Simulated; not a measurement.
## Response to strain in Zr

The parent structure is Zr in the hcp (Mg type) structure (space group P6_3/mmc, No. 194; a = 3.230 Å, c = 5.179 Å; relaxed with 0.1 eV smearing). Axes: x lies along a and z along c of the hexagonal cell.

Strains are applied to the cell and any free atomic positions relax.

The values are results of an electronic-structure code, PBE, PAW, cutoff 420 eV, scalar-relativistic without spin-orbit coupling, not measurements.

Candidates:
(a) uniaxial strain ε_xx = +1.00 %
(b) uniaxial strain ε_xx = −2.00 %
(c) uniaxial strain ε_xx = −2.50 %
(d) uniaxial strain ε_xx = +3.00 %
(e) uniaxial strain ε_xx = −0.50 %

Notes on the quantities. energy relative to the base: free energy F.

Order them by energy relative to the base, highest first.

(d) uniaxial strain ε_xx = +3.00 % (+8.4 meV/atom), (c) uniaxial strain ε_xx = −2.50 % (+6.4 meV/atom), (b) uniaxial strain ε_xx = −2.00 % (+4.1 meV/atom), (a) uniaxial strain ε_xx = +1.00 % (+1.0 meV/atom), (e) uniaxial strain ε_xx = −0.50 % (+0.2 meV/atom)

Whether these cells are dynamically stable was not tested. The final runs are not spin-polarised.
